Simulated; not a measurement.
# Ni on the 1x1 (111) surface of fcc Ni, ferromagnetic, one in a 2x2 cell, started at the site 'bridge Ni-Ni (span 2.5 Å)'

Method: PBE (plane waves to 420 eV, PAW).

Slab: 17 atoms, 6.0 Å thick at the start under the adsorbate (thin: gaps and levels are the slab's own); k 7x7x1, smearing 0.1 eV, dipole-corrected; 8 atoms held, the rest relaxed; symmetry of the start imposed; spin-polarised, no spin-orbit, no U, no dispersion correction. At the end it is bonded to 3 Ni. In PBE it is, or lies within 0.03 eV of, the lowest of the starts that converged.

```yaml
adsorption energy against an atom of fcc Ni, ferromagnetic: 1.21 eV
work_function_of_the_top_face: 3.76 eV
change_of_the_work_function: -1.32 eV
change_of_the_step_from_the_bottom_to_the_top_vacuum_level_against_the_clean_slab: -1.31 eV
energy_released_by_relaxation: 0.67 eV
height of the binding atom over the mean of the host atoms within 0.3 Å of the top one: 175.1 pm
magnetic_moment_of_the_cell: 11.36 μB
nearest_host_atoms_of_the_binding_atom: Ni at 2.29 Å, Ni at 2.29 Å, Ni at 2.30 Å
largest_move_of_a_host_atom: 0.08 Å
note: in the relaxation the adsorbate left its starting site by 0.7 Å
cost: about 60 core-minutes (a rough figure)
```

A negative adsorption energy means that the adsorbate is more stable on the surface than in its reference.
